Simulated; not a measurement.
A self-consistent single point of CoO (R3m, 4 atoms in the cell) with the unnamed code.

Level of theory: PBE, PAW files (plane waves; the unnamed code).

The change in words: lattice scaled by 0.98; basis.ecutrho_ratio: default → 2. Reference geometry:
```
CELL_PARAMETERS angstrom
      4.23870     2.11935     2.11935
      2.11935     4.23870     2.11935
      2.11935     2.11935     4.23870
ATOMIC_POSITIONS crystal
  Co 0.00341 0.00341 0.00341
  Co 0.50000 0.50000 0.50000
  O  0.25000 0.25000 0.25000
  O  0.75000 0.75000 0.75000
```
Moments meant for the start (each program seeds them in its own way; μB, in the order of the atoms Co Co O O): 3.0 -3.0 0.0 0.0.

Reference input (self-consistent single point, DFT, PBE, plane waves, PAW files): basis.ecutwfc = 420 eV; kpoints.mp_grid.grid = 8 8 8; hamiltonian.xc = pbe; hamiltonian.pseudopotentials = {kind: paw} (the program's default PAW files); magnetization.spin_polarized = true; scf.occupations.method = fermi_dirac; scf.occupations.width = 0.05 eV. This run's input differs from it in these lines:

Unnamed-code input:
```diff
@@ -3,5 +3,5 @@
   lattice:
-    - [4.23870000, 2.11935000, 2.11935000]
-    - [2.11935000, 4.23870000, 2.11935000]
-    - [2.11935000, 2.11935000, 4.23870000]
+    - [4.15392600, 2.07696300, 2.07696300]
+    - [2.07696300, 4.15392600, 2.07696300]
+    - [2.07696300, 2.07696300, 4.15392600]
   atoms:
@@ -13,2 +13,3 @@
   ecutwfc: 420.0
+  ecutrho_ratio: 2
 kpoints:
```

The program printed (abridged):

```
SCF iter   1: F=—  HF=-11382.940445 eV  |F-HF|=—  |Δ(HF+E_count)|=         —  Δρ=1.10e-1 (↑1.10e-1 ↓1.09e-1)  dr2=9.55e0  dr2_m=7.30e-1  M=0.003 μB ∫|m|=4.653 μB  β_m=0.30  ethr=3.10e-3  ⟨swp⟩=5.4  Hψ=15585  notcnv=0  defer=36
Mixer restart at iter 1: flushing history
all-band conjugate gradients solve this SCF's bands
preconditioner: auto → Kerker (q_TF=auto, 2.844 Å⁻¹)
   [... lines left out ...]
SCF iter  16: F=—  HF=-11384.481436 eV  |F-HF|=—  |Δ(HF+E_count)|=   2.68e-8  Δρ=1.32e-5 (↑1.32e-5 ↓9.57e-6)  dr2=9.89e-8  dr2_m=1.60e-8  M=0.001 μB ∫|m|=5.062 μB  β_m=0.95  ethr=3.06e-10  ⟨swp⟩=1.3  Hψ=4207  notcnv=0  defer=400
SCF iter  17: F=-11384.481436 eV  HF=-11384.481436 eV  |F-HF|=2.53e-8  |Δ(HF+E_count)|=   2.35e-9  Δρ=7.32e-6 (↑7.32e-6 ↓3.93e-6)  dr2=2.83e-8  dr2_m=3.42e-9  M=0.001 μB ∫|m|=5.062 μB  ethr=2.15e-10  ⟨swp⟩=7.9  Hψ=18735  notcnv=0
SCF 1 converged in 17 iterations: F = -11384.481436 eV  dr2 = 2.83e-8
Magnetization: 0.0006 μB (23.0003 up, 22.9997 down)
Absolute magnetization: 5.0640 μB (∫|ρ↑−ρ↓|, with the PAW one-centre terms)
Spin contamination: 2.4126 ħ² per cell (⟨S²⟩ above its minimum at these occupations)
Per-site moments (μB) at R_I (Å): [(2.3162836064915324, 0.8452394496713536), (-2.3250118228628915, 0.8567472375), (-0.010064517354962946, 0.8567472375), (0.010102734578608379, 0.8452394496713536)]
Free energy (F): -11384.481436 eV
Internal energy: -11384.422631 eV  (E = F + TS)
E sigma→0 (E₀):  -11384.452033 eV
Entropy (-TS):   -0.058805 eV (-14.701 meV/atom)
Fermi energy:    15.385703 eV
--- Forces (eV/Å), atoms counted from 1 ---
  atom   1  Co    -0.37999769    -0.37999769    -0.37999769
  atom   2  Co     0.17624316     0.17624316     0.17624316
   [... lines left out ...]
        4.412049       4.412049      12.351697
  P = ⅓ Tr σ = 12.3517 GPa (123.517 kbar)
  The stress holds the Pulay correction, which leaves out the density cutoff's part. Without it, at fixed plane waves, as pw.x and ABINIT print it …
settings of this run that can trade accuracy for cost: basis.ecutrho_ratio < 4. Do not mix this run's numbers with those of runs without the same settings …
```

The run converged in 17 iterations. Against the reference run the free energy rises by 11.5 meV/atom, the pressure goes from -1.08 to 12.35 GPa and the largest force goes from 0.546 to 0.658 eV/Å. These differences mix the compression with the error of the coarser density cutoff (840 instead of 1680 eV), so the energy rise isn't the energy of compression. That takes two runs at the same density cutoff. The full log also holds: “WARN basis.ecutrho_ratio = 2 (ecutrho = 840 eV) is below the records' recommended cutoff”.

The starting cell has typed, rounded lattice constants, without a prior relaxation at this level. Its lattice was rescaled by up to half a per cent. One atom was moved a little off its site on purpose. For this run, on top of that: lattice scaled by 0.98. The magnetic order is the one reached from the typed start; others were not searched systematically. The unnamed code's pressure includes its estimate of the finite-basis (Pulay) stress. Without the estimate this run gives 11.72 GPa. The density cutoff lies below the one recommended for these files.
